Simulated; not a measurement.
FePt: pressure series

The reference is FePt (space group P4/mmm, No. 123; a = 2.7301 Å, c = 3.7639 Å; ferromagnetic).

Cell and atoms are relaxed at each pressure.

Method: PBE (plane waves to 420 eV, PAW, without spin-orbit coupling).

Notes on the quantities. enthalpy: H = E + PV relative to the base's energy.

```
case              volume per atom       enthalpy
----------------  ---------------  -------------
base                     14.03 Å³              –
pressure −2 GPa          14.17 Å³  -0.18 eV/atom
pressure −1 GPa               [?]  -0.09 eV/atom
pressure 1.8 GPa         13.91 Å³  +0.16 eV/atom
pressure 4.2 GPa         13.75 Å³  +0.36 eV/atom
pressure 9 GPa           13.47 Å³  +0.77 eV/atom
pressure 18 GPa          13.03 Å³  +1.52 eV/atom
pressure 30 GPa          12.54 Å³  +2.47 eV/atom
pressure 45 GPa          12.04 Å³  +3.62 eV/atom
pressure 60 GPa          11.61 Å³  +4.73 eV/atom
```

**Question.** Some entries are withheld; estimate them.

**Answer.** 
- pressure −1 GPa, volume per atom: 14.10 Å³

The magnetic state is the one reached from the starting moments; the real material's order can differ, and small cells can't hold many antiferromagnetic ones. Load acts through the strain it causes; cell and atoms are relaxed under it. No phonon test of stability was made. Competing high-pressure phases were not computed.

The program is a quantum-chemistry and plane-wave code.
